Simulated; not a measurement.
Start from ZnInGaO4 (space group R3m, No. 160; a = 3.315 Å, c = 25.751 Å (hexagonal axes)).

Structures relaxed with DFT with PBEsol, PAW potentials and a 420 eV plane-wave cutoff, spin-orbit coupling left out.

Base:

Simulated powder pattern, Cu Kα1, λ = 1.54056 Å (kinematic, ideal powder, no thermal factors, no anomalous dispersion; the 10 strongest lines at most, above 2 %, up to 2θ = 90°):

```tsv
2θ (°)	I/Imax (%)	hkl
20.68	21	(006)
31.23	66	(009)
31.33	87	(101)
34.17	100	(104)
35.78	85	(015)
42.14	16	(018)
47.39	48	(1 0 10)
55.39	64	(110)
59.65	42	(0 1 14)
64.97	46	(119)
```

After one change:

Simulated powder pattern, Cu Kα1, λ = 1.54056 Å (kinematic, ideal powder, no thermal factors, no anomalous dispersion; the 10 strongest lines at most, above 2 %, up to 2θ = 90°):

```csv
2θ (°),I/Imax (%)
21.45,14
32.43,100
35.40,65
37.07,56
43.72,12
49.20,31
57.46,41
58.62,10
62.05,31
67.54,35
```

Q: Which change produced these results?
(A) pressure 4.5 GPa
(B) pressure 30 GPa
(C) pressure 9 GPa
(D) pressure 22.5 GPa

A: D, pressure 22.5 GPa. Its volume per atom is 10.52 Å³ against 11.67 Å³, and its space group is R3m (No. 160).

Load acts through the strain it causes; cell and atoms are relaxed under it. Stability against distortions was not tested. No other phases were tried under pressure.
